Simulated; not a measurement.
A computed series for CdS: response to strain

Consider CdS in the wurtzite structure (space group P6_3mc, No. 186; a = 4.124 Å, c = 6.708 Å). Axes: x lies along a and z along c of the hexagonal cell.

Strains are applied to the cell and any free atomic positions relax; under biaxial strain the out-of-plane vector relaxes too.

Level of theory: DFT with PBEsol, PAW potentials and a 420 eV plane-wave cutoff, no SOC.

Candidates:
(a) biaxial strain −0.60 %, plane normal [001], relaxed out of plane
(b) biaxial strain −2.40 %, plane normal [001], relaxed out of plane
(c) biaxial strain −3.00 %, plane normal [001], relaxed out of plane
(d) biaxial strain −1.80 %, plane normal [001], relaxed out of plane

Notes on the quantities. in-plane stress: mean in-plane stress (compression positive).

Question: Order them by in-plane stress, highest first.

Answer: (c) biaxial strain −3.00 %, plane normal [001], relaxed out of plane (+2.9 GPa), (b) biaxial strain −2.40 %, plane normal [001], relaxed out of plane (+2.3 GPa), (d) biaxial strain −1.80 %, plane normal [001], relaxed out of plane (+1.7 GPa), (a) biaxial strain −0.60 %, plane normal [001], relaxed out of plane (+0.6 GPa)

Whether these cells are dynamically stable was not tested.
